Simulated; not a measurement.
## Input and output of a self-consistent single point for ScFe₂ (Fd-3m, 6 atoms in the cell) (unnamed code)

Method of the run: PBEsol, default PAW files made with PBE (plane waves; the unnamed code).

The input file:

Unnamed-code input:
```yaml
crystal:
  lattice:
    - [0.00000000, 3.51877500, 3.51877500]
    - [3.51877500, 0.00000000, 3.51877500]
    - [3.51877500, 3.51877500, 0.00000000]
  atoms:
    - { symbol: Sc, position: [0.25000000, 0.25000000, 0.25000000], spin: 1.0 }
    - { symbol: Sc, position: [0.00000000, 0.00000000, 0.00000000], spin: 1.0 }
    - { symbol: Fe, position: [0.62500000, 0.12500000, 0.62500000], spin: 4.0 }
    - { symbol: Fe, position: [0.62500000, 0.62500000, 0.62500000], spin: 4.0 }
    - { symbol: Fe, position: [0.12500000, 0.62500000, 0.62500000], spin: 4.0 }
    - { symbol: Fe, position: [0.62500000, 0.62500000, 0.12500000], spin: 4.0 }
basis:
  ecutwfc: 30.9 Ry
kpoints:
  mp_grid: { grid: [6, 6, 6] }
hamiltonian:
  xc: pbesol
  pseudopotentials: { kind: paw }
magnetization:
  spin_polarized: true
scf:
  occupations: { method: methfessel_paxton, width: 0.01 Ry }
output:
  forces: true
  eigenvalues: true
  stress: true
```

The program printed (abridged):

```
WARN dft: RAYON_NUM_THREADS=1 ignored (pool sized by the plan → 1); use --threads N
Pseudopotentials: kind: paw
Pseudopotential: Sc, paw, valence charge 11
Pseudopotential: Fe, paw, valence charge 16
Crystal: 6 atoms, lattice volume = 87.137 Å³
Basis set: ecut = 420.4159175005146 eV, 1687 PW (Γ), exchange–correlation on 72×72×72 points (8 copies of the dense FFT grid, shifted against one another)
Bands: 63, of which v1, the nominal top of the filled ones, is band 43 counted from 1 (42 counted from 0)
Symmetry: 48 space group operations
Space group: Fd-3m (ITA 227), of the structure as read, at distance tolerance 4.4e-5 Å
Magnetic group: BNS 227.128 (UNI 1630), of the structure as read, at distance tolerance 4.4e-5 Å
k-points: 16 of 216
PAW frozen core: Sc, regenerated for the run's functional, and the local potential with it
PAW frozen core: Fe, regenerated for the run's functional, and the local potential with it
Initial density: superposition of atomic densities (chi_scale 0.1, normalization cell)
Starting moments: Σ|m| = 18 μB on 6 of 6 sites
Initial wavefunctions: pseudopotential atomic-orbital guess
Eigensolver: davidson
Functional: x = pbesol(κ = 0.804, μ = 0.12345679012345678), c = pbesol(β = 0.046)
SCF iter   1: F=—  HF=-22023.759374 eV  |F-HF|=—  |Δ(HF+E_count)|=         —  Δρ=2.19e-1 (↑2.19e-1 ↓1.27e-1)  dr2=6.90e0  dr2_m=2.33e1  M=6.255 μB ∫|m|=7.603 μB  β_m=0.30  ethr=3.10e-3  ⟨swp⟩=5.3  Hψ=6038  notcnv=0  defer=2
Mixer restart at iter 1: flushing history
all-band conjugate gradients solve this SCF's bands
preconditioner: auto → Kerker (q_TF=auto, 2.722 Å⁻¹)
spin=Collinear: Kerker preconditioning applied to the charge; magnetization (m = ρ↑ − ρ↓) channel mixes plain (no charge-response kernel on spin).
SCF iter   2: F=—  HF=-22018.962590 eV  |F-HF|=—  |Δ(HF+E_count)|=    4.80e0  Δρ=1.11e-1 (↑1.11e-1 ↓9.65e-2)  dr2=1.90e0  dr2_m=8.44e0  M=6.850 μB ∫|m|=8.401 μB  β_m=0.49  ethr=3.10e-3  ⟨swp⟩=2.1  Hψ=3232  notcnv=0  defer=308
   [... lines left out ...]
SCF iter  13: F=—  HF=-22019.661633 eV  |F-HF|=—  |Δ(HF+E_count)|=   2.60e-5  S|Δr|=    0.00e0  Δρ=1.23e-4 (↑1.23e-4 ↓9.97e-5)  dr2=1.05e-6  dr2_m=9.71e-6  M=5.563 μB ∫|m|=8.673 μB  β_m=0.63  ethr=1.02e-8  ⟨swp⟩=2.0  Hψ=3116  notcnv=0  defer=296
SCF iter  14: F=—  HF=-22019.661637 eV  |F-HF|=—  |Δ(HF+E_count)|=   3.50e-6  S|Δr|=    0.00e0  Δρ=2.83e-5 (↑2.72e-5 ↓2.83e-5)  dr2=2.59e-7  dr2_m=5.63e-7  M=5.556 μB ∫|m|=8.666 μB  β_m=0.81  ethr=1.22e-9  ⟨swp⟩=2.0  Hψ=3116  notcnv=0  defer=296
SCF iter  15: F=—  HF=-22019.661637 eV  |F-HF|=—  |Δ(HF+E_count)|=   7.14e-7  S|Δr|=    0.00e0  Δρ=1.46e-5 (↑1.46e-5 ↓7.56e-6)  dr2=4.14e-7  dr2_m=1.62e-8  M=5.555 μB ∫|m|=8.663 μB  β_m=0.91  ethr=1.16e-10  ⟨swp⟩=9.8  Hψ=8611  notcnv=0
SCF iter  16: F=-22019.661637 eV  HF=-22019.661637 eV  |F-HF|=2.16e-8  |Δ(HF+E_count)|=   3.36e-9  S|Δr|=    0.00e0  Δρ=3.04e-6 (↑3.04e-6 ↓1.99e-6)  dr2=2.32e-8  dr2_m=5.56e-10  M=5.555 μB ∫|m|=8.662 μB  ethr=1.16e-10  ⟨swp⟩=2.0  Hψ=5411  notcnv=0
SCF 1 converged in 16 iterations: F = -22019.661637 eV  dr2 = 2.32e-8
WARN: the starting moments were not kept: 2 of 6 ended reversed and 4 kept their direction, counting a site from 0.1 μB …
Stability not checked (fill_not_monotonic)
SCF converged after 16 iterations
Magnetization: 5.5549 μB (45.7775 up, 40.2225 down)
Absolute magnetization: 8.6621 μB (∫|ρ↑−ρ↓|, with the PAW one-centre terms)
Spin contamination: 0.7244 ħ² per cell (⟨S²⟩ above its minimum at these occupations)
Per-site moments (μB) at R_I (Å): [(-0.41304555589366193, 1.203515815907916), (-0.4130455558936628, 1.203515815907916), (1.768315360667471, 1.0263617363874986), (1.7683153606674733, 1.0263617363874986), (1.7683153606674726, 1.0263617363874986), [...]
Free energy (F): -22019.661637 eV
Harris-Foulkes:  -22019.661637 eV  (|F-HF|=2.16e-8)
Internal energy: -22019.654558 eV  (E = F + TS)
E sigma→0 (E₀):  -22019.659867 eV
Entropy (-TS):   -0.007080 eV (-1.180 meV/atom)
Fermi energy:    14.734557 eV
--- Per-component energies (eV) ---
  E_band       = -1284.115010
  E_kinetic    = 1928.953160
  E_local      = -11514.309863  (includes V_loc(G=0)·N_el)
  E_nonlocal   = 1039.604328
  E_hartree    = 4772.786273
  E_xc         = -676.571135
  E_vxc        = -864.702039  (∫ρ·V_xc dr)
  E_paw        = -7201.176772  (= ΣΔE_a)
  E_vpaw       = -1419.255311  (= ΣTr[D̂ρ^β])
   [... lines left out ...]
--- Stress (GPa, compression-positive) ---
      -10.808914      -0.000000      -0.000000
        0.000000     -10.808914       0.000000
       -0.000000       0.000000     -10.808914
  P = ⅓ Tr σ = -10.8089 GPa (-108.089 kbar)
  The stress holds the Pulay correction. Without it, at fixed plane waves, as pw.x and ABINIT print it: P = -10.8672 GPa
--- Band table (eV; the first three rows and the last of 32) ---
  k-point 0 ↑: bands = ["-72.7115", "-72.6527", "-72.6527", "-72.6527", "-39.1264", "-38.9410", "-38.9410", "-38.9410", "-38.8851", "-38.8851", "-38.7491", "-38.7491", "-38.7491", "-38.7094", "-38.7094", "-38.7094", "-33.7588", "-33.6661", [...]
  k-point 1 ↑: bands = ["-72.7086", "-72.6556", "-72.6527", "-72.6527", "-39.1098", "-38.9362", "-38.9338", "-38.9338", "-38.8809", "-38.8809", "-38.7579", "-38.7579", "-38.7491", "-38.7317", "-38.7122", "-38.7122", "-33.7539", "-33.6707", [...]
  k-point 2 ↑: bands = ["-72.7016", "-72.6627", "-72.6527", "-72.6527", "-39.0738", "-38.9211", "-38.9211", "-38.9150", "-38.8625", "-38.8625", "-38.7906", "-38.7857", "-38.7857", "-38.7491", "-38.7159", "-38.7159", "-33.7422", "-33.6819", [...]
  k-point 15 ↓: bands = ["-70.6285", "-70.6285", "-70.5971", "-70.5971", "-37.0115", "-37.0115", "-36.8717", "-36.8717", "-36.8287", "-36.8287", "-36.8123", "-36.8123", "-36.7648", "-36.7648", "-36.7278", "-36.7278", "-34.0177", "-34.0177", [...]
```

The run converged in 16 iterations.

The starting cell comes from a database of computed structures (which also holds hypothetical and non-ambient phases and stackings), without a prior relaxation at this level. The magnetic order is the one reached from the typed start; others were not searched systematically. The program warned that two starting moments were not kept: both Sc moments, started parallel to those of Fe, ended antiparallel to them. With a pressure of about -11 GPa the cell is away from its equilibrium volume at this level. The unnamed code's pressure includes its estimate of the finite-basis (Pulay) stress.
